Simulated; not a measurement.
The reference is CsPbCl3 in the cubic perovskite structure (space group Pm-3m, No. 221; a = 5.736 Å). Axes: x, y, z lie along the cube axes.

Method: PBE (plane waves to 420 eV, PAW, no spin-orbit coupling).

Before the change:

The shortest interatomic distance is 2.868 Å. The band gap is 2.21 eV.

The change: tensor shear ε_xy = +1.33 % (engineering shear γ = 0.0266), atoms relaxed at fixed cell.

How does this affect the stress?

The stress (xx, yy, zz, yz, xz, xy; compression positive) is (0.00, 0.00, 0.00, 0.00, 0.00, -0.14) GPa.

Estimate the effect on the shortest interatomic distance.

The shortest interatomic distance stays 2.868 Å.

Estimate the effect on the band gap.

The band gap shrinks by 0.05 eV to 2.16 eV.

Spin-orbit coupling, missing from the scalar runs, can matter with Pb. The cells carry an imposed strain or load. Whether these cells are dynamically stable was not tested. Many cubic perovskites are stable only at high temperature; tilts and polar distortions were not tested. This is not the structure that CsPbCl3 has at room temperature and ambient pressure.

The program is a first-principles code.
